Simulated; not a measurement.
Start from AlSb in the zinc blende structure (space group F-43m, No. 216; a = 6.177 Å). Axes: x, y, z lie along the cube axes.

The values are results of r2SCAN, no spin-orbit coupling, not measurements.

Before the change:

The pressure is 0.00 GPa and the band gap comes out as 1.51 eV. The smallest direct gap is 2.03 eV.

Perturbation: the cell is compressed by 2.93 % along x with no lateral relaxation, atoms relaxed at fixed cell.

Q: What happens to the pressure, band gap, energy relative to the base, hole mass and smallest direct gap?

A: The pressure (mean of the normal stresses, compression positive) goes from zero to 1.75 GPa; the band gap shrinks by 0.274 eV to 1.23 eV; the energy rises by 6.9 meV/atom; the hole mass is 0.12 mₑ along x, 0.32 mₑ across (at Γ); the smallest direct gap increases by 0.15 eV (2.03 eV → 2.18 eV).

With Sb present, leaving out spin-orbit coupling can change the band edges. The cells carry an imposed strain or load. Masses are band curvatures over ±0.01 Å⁻¹ around the edge. Whether these cells are dynamically stable was not tested.
